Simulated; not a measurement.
# Defect calculation: Ge on the Si site (broken-bond start) in metastable alpha cristobalite

All values below come from PBE, PAW (plane waves to 420 eV). A supercell of 96 sites (2×2×2 repeats of a cell of 12 atoms) was used; the energies come from a 2×2×2 shifted sampling of its zone. Sites at the start: the Si site; started 0.95 Å off site, one bond broken. Finite-size correction: monopole term and site-potential alignment. Dielectric constants: PBE linear response of the host. Host gap at this level: 5.51 eV. A cell of this size leaves errors of a few tenths of an eV. The semilocal functional narrows the gap, so deep levels can fall outside it. Spin–orbit coupling is left out. Each state is the lowest found from its start.

Charges with a result: 0, −1. Others weren't obtained, and one of them could lie lower, also by skipping a charge.

| charge | moment (μB) | largest move off a lattice site (Å) | image correction with alignment (eV) |
|---|---|---|---|
| 0 | not spin-polarised | 0.23 | 0.00 |
| −1 | 1.0 | 0.62 | 0.33 |

Transition levels above the valence-band maximum: ε(0/−1) = 5.21 eV. On the lower envelope of the bound states, inside the gap: (0/−1) at 5.21 eV.

Flagged in the runs: a host whose relaxation on this sampling wasn't shown to rest, a strain field that reaches the edge of the cell.
